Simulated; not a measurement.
Consider a periodic stack without vacuum, TiAl (1 0 1) on monoclinic HfO2 (1 0 0), 2 Al on Hf sites of the substrate and one O taken out at each interface (film strained to the substrate, faces as cut): substrate slab Hf8Al4O22, film Ti8Al8, surface cells [[0, 1], [-1, 0]] and [[2, 0], [0, 1]], film strained by -5.3 and +5.2 %, faces O/O and AlTi/AlTi as cut (like faces can put a slab off its formula). Its start:

```xyz
50
Lattice="5.3525 0.0000 -0.0355 0.0000 5.2120 -0.1309 0.2734 1.0864 25.2426" Properties=species:S:1:pos:R:3 pbc="T T T"
Hf     1.6145     2.5945     4.4939
Al     0.2875     2.6214     1.7982
Al     2.2864    -0.0265     2.0134
Hf     4.2958     4.7273     4.5481
O      2.6228     4.1800     3.4528
O      1.3799     1.3954     2.7341
O     -0.0728     3.3842     3.4276
O      2.9171     1.1409     5.3757
O      4.2890     2.8218     0.6368
O      1.4711     3.7785     1.1087
O      0.2259     1.0946     5.3580
Hf     0.8375     2.7196     9.6037
Hf     4.4204     2.2175     6.8320
Hf     1.7498     5.2546     6.7676
Hf     3.5084     4.9157     9.5721
O      1.7886     4.1497     8.4447
O      3.5178     0.7103     7.8290
O      0.8297     1.5877     7.8043
O      4.4530     3.3968     8.4836
O      2.0757     1.1922    10.3359
O      3.1175     3.6636     5.8785
O      0.4432     3.7569     5.8671
O      4.8341     1.2066    10.4407
Al     5.5094     1.1554    14.6359
Hf     3.6685     2.4186    11.9812
Hf     0.9486     5.4404    11.7350
Al     2.7980     4.8944    14.0190
O      2.8898     0.6505    12.6007
O      5.4804     1.7981    12.8756
O      3.3439     3.2986    13.6412
O      1.0084    -0.3188    13.9917
O      2.2906     3.7409    10.8977
O      5.0046     3.9169    10.9525
O      3.9099     0.5769    15.1714
Ti     2.5717     3.2307    17.5565
Ti     5.2813     3.2404    17.3859
Al     1.2536     0.6497    17.4591
Al     3.9064     0.6430    17.2690
Ti     2.6207     1.7634    19.7675
Ti     5.2699     1.8477    19.6141
Al     1.2704     4.4363    19.7169
Al     3.9521     4.4420    19.6773
Ti     2.6585     5.4817    22.1037
Ti     5.3244     5.6380    21.8655
Al     1.3354     2.9514    22.0042
Al     3.9810     2.9643    22.0483
Ti     2.8498     4.2111    24.7341
Ti     5.4621     4.2282    24.1426
Al     1.3989     6.8312    24.1874
Al     4.0767     6.7345    24.2183
```

The start was prepared with a machine-learned potential, and the result is one local minimum, with the in-plane cell held and forces under 0.04 eV/Å; the film can end far from its bulk form.

Level of theory: PBE (plane waves to 420 eV, PAW). No spin–orbit coupling; the runs are not spin-polarised; PBE gaps are too small against experiment. Its k-point mesh 5×5×1, Fermi–Dirac width 0.05 eV.

Task: Predict the relaxed interface.

Result: 
```
Quantity                                                                                    Value
--------------------------------------------------------------------------------  ---------------
interface area                                                                            27.9 Å²
period                                                                                    24.49 Å
gaps between the outermost planes at the two interfaces                           1.53 and 1.01 Å
O–Ti contacts across the interfaces within 1.22 times the sum of covalent radii    6, mean 2.19 Å
Al–Ti contacts across the interfaces within 1.22 times the sum of covalent radii   5, mean 2.88 Å
Al–O contacts across the interfaces within 1.22 times the sum of covalent radii    1, mean 1.90 Å
```
